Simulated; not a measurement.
**Effect of Te → Pd on TiTe2**

Take TiTe2 in the CdI2 type structure (space group P-3m1, No. 164; a = 3.784 Å, c = 6.602 Å; layered, stacked along the Cartesian z axis) as the base.

Now apply this change: every Te is replaced by Pd, then cell and atoms are relaxed.

Method: Kohn–Sham DFT with the r2SCAN+rVV10 functional, run with PAW and 500 eV plane waves, spin-orbit coupling left out. k-mesh 19×19×7 (Γ-centred); smearing 0.05 eV (Fermi–Dirac), for the changed cell.

```
quantity                                  base          changed         shift
-----------------------------  ---------------  ---------------  ------------
volume per atom                       27.29 Å³         15.07 Å³    -12.213 Å³
density                             6.15 g/cm³       9.57 g/cm³  +3.425 g/cm³
c/a ratio                                1.745            2.335       +0.5908
space group                    P-3m1 (No. 164)  P-3m1 (No. 164)             –
shortest interatomic distance          2.765 Å          2.666 Å      -0.099 Å
band gap                                  zero             zero             –
```

Final structure:

```xyz
3
Lattice="2.8172 0.0000 0.0000 -1.4086 2.4398 0.0000 0.0000 0.0000 6.5794" Properties=species:S:1:pos:R:3 pbc="T T T"
Ti     0.0000     0.0000     0.0000
Pd     0.0000     1.6265     2.1129
Pd     1.4086     0.8133     4.4664
```

Cost of the whole job for the changed cell (relaxation, final SCF and bands): around 11 core-minutes (rough).

Whether these cells are dynamically stable was not tested. As relaxed here, TiPd2 is a hypothetical phase, not in the database extracts checked. All final runs are without spin polarisation. TiPd2 changed shape or symmetry markedly on relaxing and may have left the parent's structure type.
